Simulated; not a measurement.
Worked example: self-consistent single point of SiO2 (P3_121, 9 atoms in the cell) in the unnamed code.

Level of theory: HSE06, PAW files made with PBE (plane waves; the unnamed code).

```
SiO2
1.0
    4.90268     0.00000     0.00000
   -2.45134     4.24585     0.00000
    0.00000     0.00000     5.41772
Si O
3 6
Direct
  0.53109   0.53109   0.00000
  0.46891   0.00000   0.33333
  0.00000   0.46891   0.66667
  0.26922   0.41339   0.78489
  0.58661   0.85583   0.11822
  0.14417   0.73078   0.45156
  0.41339   0.26922   0.21511
  0.85583   0.58661   0.88178
  0.73078   0.14417   0.54844
```

Reference input (self-consistent single point, DFT, HSE06, plane waves, PAW files made with PBE): basis.ecutwfc = 420 eV; kpoints.mp_grid.grid = 4 4 3; hamiltonian.xc = hse06; hamiltonian.pseudopotentials = {kind: paw} (the program's default PAW files); scf.occupations.method = fixed. This run's input differs from it in these lines:

Unnamed-code input:
```diff
@@ -17,3 +17,3 @@
 basis:
-  ecutwfc: 420.0 eV
+  ecutwfc: 250.0 eV
 kpoints:
```

Output, abridged:

```
   [... inner SCF lines left out ...]
SCF 1 stopped early in 5 iterations: F = -5313.263617 eV  dr2 = 3.72e-4
Functional: x = pbe(κ = 0.804, μ = 0.2195149727645171) + 0.25 (exact − pbe) at short range (hse, ω = 0.20786987370883472 Å⁻¹), c = pbe(β = 0.06672455060314922); HSE06 as pw.x's `hse` composes it (authors' and Libxc's form: `xc: wpbeh`)
Exchange kernel: α = 0.2500, screened, ω = 0.2079 Å⁻¹, Wigner–Seitz truncation, v(0) = 1041.4643 eV·Å³, q-mesh 4×4×3, nearest image of the exchange supercell L = 16.25 Å, pair-density grid 20×20×24, without the augmentation charges, whose exchange [...]
SCF 2 stopped early in 6 iterations: F = -5314.952593 eV  dr2 = 3.31e-7
hybrid outer 1: dexx = +1.522e-2 eV, tail = 3.01e-5 eV
Exchange kernel: α = 0.2500, screened, ω = 0.2079 Å⁻¹, Wigner–Seitz truncation, v(0) = 1041.4643 eV·Å³, q-mesh 4×4×3, nearest image of the exchange supercell L = 16.25 Å, pair-density grid 20×20×24, without the augmentation charges, whose exchange [...]
SCF 3 converged in 4 iterations: F = -5314.952895 eV  dr2 = 1.88e-9
hybrid outer 2: dexx = +5.320e-7 eV, tail = 1.48e-8 eV, Δε = 1.82e-3 eV (about 4.18e-5 eV left of the loop's levels), ΔF = 4.04e-3 eV/Å (tail 4.00e-4)
hybrid SCF converged: 2 outer / 10 inner (+5 warm-up), last move |dexx| = 5.32e-7 eV, tail = 1.48e-8 eV
Stability not checked (fock_operator)
Free energy (F): -5314.952895 eV
Frozen-core exchange: fock
Internal energy: -5314.952895 eV  (E = F + TS)
E sigma→0 (E₀):  -5314.952895 eV
Fermi energy:    1.200314 eV
--- Forces (eV/Å), atoms counted from 1 ---
  atom   1  Si    -0.00756172    -0.01309729     0.00000000
  atom   2  Si     0.01512344    -0.00000000    -0.00000000
  atom   3  Si    -0.00756172     0.01309729     0.00000000
  atom   4  O      0.03428475    -0.14112911    -0.06116566
   [... lines left out ...]
  atom   9  O      0.10507901    -0.10025604     0.06116566
--- Stress (GPa, compression-positive) ---
        3.152679       0.000000       0.000000
        0.000000       3.152679       0.000000
        0.000000       0.000000       2.801254
  P = ⅓ Tr σ = 3.0355 GPa (30.355 kbar)
  The stress holds the Pulay correction. Without it, at fixed plane waves, as pw.x and ABINIT print it: P = -55.0164 GPa
```

The run converged, with 15 iterations in all over 3 SCF loops. Against the reference run the free energy rises by 924 meV/atom, the pressure goes from 1.76 to 3.04 GPa, the largest force goes from 0.035 to 0.158 eV/Å and the gap on the mesh goes from 7.869 to 7.719 eV.

The starting cell comes from a database of computed structures (which also holds hypothetical and non-ambient phases and stackings), without a prior relaxation at this level. Its lattice was rescaled by a random factor within 2.5 % of one. The unnamed code's pressure includes its estimate of the finite-basis (Pulay) stress. Without the estimate this run gives -55.02 GPa. The cutoff lies below the one recommended for these files.
